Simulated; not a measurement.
Base system: TiB2 (space group P6/mmm, No. 191; a = 2.9939 Å, c = 3.1595 Å). Axes: x lies along a and z along c of the hexagonal cell.

Computed with LDA, no spin-orbit coupling.

For the base:

```
Property                          Value
-----------------------------  --------
Pressure                        0.0 GPa
Shortest interatomic distance  172.9 pm
Band gap                           zero
```

The change: compressive biaxial strain of 0.50 % in the plane normal to [001], as in epitaxy on a mismatched substrate; the out-of-plane cell vector and the atoms relax.

Question: What does the calculation give for the pressure after the change?

Answer: The pressure (mean of the normal stresses, compression positive) goes from zero to 2.4 GPa.

Question: Predict the new shortest interatomic distance.

Answer: The shortest interatomic distance falls by 0.9 pm, from 172.9 pm to 172.0 pm.

Question: Estimate the effect on the band gap.

Answer: The band gap stays zero.

A case with no gap was solved on a k-mesh chosen for an insulator, which is coarse for it. Without a gap, meshes like the base's 13×13×10 leave anisotropic stresses uncertain by several tenths of a GPa, and small strain energies with them. Stability against distortions was not tested. The final runs are not spin-polarised.
